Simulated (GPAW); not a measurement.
# Several settings converged on ZrC (I4mm, 2 atoms in the cell)

```xyz
2
Lattice="0.0000 2.3571 2.3571 2.3571 0.0000 2.3571 2.3571 2.3571 0.0000" Properties=species:S:1:pos:R:3 pbc="T T T"
Zr     0.0000     0.0000     0.0500
C      2.3571     2.3571     2.3571
```

Base method: PBE, GPAW PAW datasets PBE (gpaw-data 1.0.1) (plane waves; GPAW).

Base settings: mode = pw; ecut = 900 eV; xc = PBE; kpts = 6 6 6; mesh shift (steps) = 0 0 0; occupations.name = fermi-dirac; occupations.width = 0.1 eV; nbands = -10; symmetry.symmorphic = false; symmetry.tolerance = 0.0005.

The count of work is k-points × plane waves × bands × iterations; it is no time. Core times come from one kind of shared machine, to one figure; runs under 30 s give none.

**The k-point mesh**

The second cell is the first with its lattice scaled by 0.98.

Only quantities that move along the ladder and can be compared are tabulated.

| kpts | free energy less the last step's (meV/atom) | energy of the compressed cell less the first (meV/atom) | largest difference of a force vector from the last step's (eV/Å) | count of work / last |
|---|---|---|---|---|
| 2 2 2 | 584.29 | 66.21 | 0.250 | 0.016 |
| 4 4 4 | 21.45 | 24.83 | 0.006 | 0.053 |
| 6 6 6 | 3.92 | 28.00 | 0.037 | 0.10 |
| 7 7 7 | 1.88 | 27.70 | 0.007 | 0.16 |
| 9 9 9 | 1.16 | 27.56 | 0.003 | 0.33 |
| 14 14 14 | 0.00 | 27.62 | 0.000 | 1.0 |

Coarsest kpts that holds the energy of the compressed cell less the first within 2 meV/atom of the last step, with all finer ones: 6 6 6, at 0.10 of the last step's count of work; the step before is off by 2.8 meV/atom.

Coarsest kpts that holds the free energy within 5 meV/atom of the last step, with all finer ones: 6 6 6, at 0.10 of the last step's count of work; the step before is off by 21 meV/atom.

Coarsest kpts that holds the forces within 0.02 eV/Å of the last step, with all finer ones: 7 7 7, at 0.16 of the last step's count of work; the step before is off by 0.037 eV/Å.

**The k-point mesh at a smearing width of 0.02 eV**

In this ladder: occupations.width = 0.02 eV.

Only quantities that move along the ladder and can be compared are tabulated.

```tsv
kpts	free energy less the last step's (meV/atom)	largest difference of a force vector from the last step's (eV/Å)	count of work / last	core time / last (rough)
4 4 4	23.57	0.125	0.037	–
6 6 6	3.67	0.027	0.069	–
9 9 9	1.21	0.017	0.16	0.1
13 13 13	-0.27	0.014	0.52	0.7
16 16 16	0.00	0.000	1.0	1
```

Coarsest kpts that holds the forces within 0.02 eV/Å: not settled: the last two steps still differ by 0.014 eV/Å, over half the tolerance, so the ladder does not show it.

Coarsest kpts that holds the free energy within 5 meV/atom of the last step, with all finer ones: 6 6 6, at 0.069 of the last step's count of work; the step before is off by 24 meV/atom.

**The k-point mesh at a smearing width of 0.3 eV**

In this ladder: occupations.width = 0.3 eV.

Only quantities that move along the ladder and can be compared are tabulated.

```csv
kpts,free energy less the last step's (meV/atom),count of work / last,core time / last (rough)
4 4 4,10.87,0.034,–
6 6 6,2.43,0.079,–
9 9 9,0.27,0.21,0.2
13 13 13,0.01,0.56,0.6
16 16 16,0.00,1.0,1
```

Coarsest kpts that holds the free energy within 0.5 meV/atom of the last step, with all finer ones: 9 9 9, at 0.21 of the last step's count of work and about 0.2 of the last step's time; the step before is off by 2.4 meV/atom.

On the base run: the starting cell has typed, rounded lattice constants, without a prior relaxation at this level. Its lattice was rescaled by up to half a per cent. One atom was moved a little off its site on purpose.
